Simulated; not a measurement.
**How a calculation on LiRhF6 (R-3, 8 atoms in the cell) responds to its settings**

```
CELL_PARAMETERS angstrom
      2.51009     1.44920     4.51960
     -2.51009     1.44920     4.51960
      0.00000    -2.89840     4.51960
ATOMIC_POSITIONS crystal
  Li 0.50000 0.50000 0.50000
  Rh 0.00000 0.00000 0.00000
  F  0.23520 0.89020 0.63610
  F  0.63610 0.23520 0.89020
  F  0.89020 0.63610 0.23520
  F  0.76480 0.10980 0.36390
  F  0.36390 0.76480 0.10980
  F  0.10980 0.36390 0.76480
```

Base run A: PBEsol, default PAW files made with PBE, self-consistent single point.

Its settings: basis.ecutwfc = 420 eV; kpoints.mp_grid.grid = 7 7 7; hamiltonian.xc = pbesol; hamiltonian.pseudopotentials = {kind: paw} (the program's default PAW files); scf.occupations.method = fermi_dirac; scf.occupations.width = 0.05 eV.

The starting cell comes from a database of published, mostly measured structures (it also holds non-ambient and calculated ones), without a prior relaxation at this level. Spin polarisation is off, so all runs describe a non-magnetic metal, whereas Rh(V) (4d⁴) is expected to carry a moment here; the pressure and forces belong to that non-magnetic state. The program's pressure includes its estimate of the finite-basis (Pulay) stress.

ΔF is the free energy per atom less that of run A. 

| run | scf.mixing.algorithm, scf.mixing.ndim | ΔF (meV/atom) | pressure (GPa) | largest force (eV/Å) | iterations |
|---|---|---|---|---|---|
| A | default (the program chose MSR1), default | 0.00 | 1.82 | 0.406 | 9 |
| B | anderson, default | 0.00 | 1.82 | 0.406 | 9 |
| C | anderson, 2 | 0.00 | 1.82 | 0.406 | 72 |
| D | broyden, default | 0.00 | 1.82 | 0.406 | 9 |
| E | broyden, 1 | 0.00 | 1.82 | 0.406 | 72 |
| F | msr1, default | 0.00 | 1.82 | 0.406 | 9 |
| G | msr1, 1 | 0.00 | 1.82 | 0.406 | 46 |

Runs B, C, D, E, F, G ended on the same solution as A (within 1 meV/atom). The fewest iterations to that state were 9 (A, B, D, F); the most were 72.

Keys are those of the program.
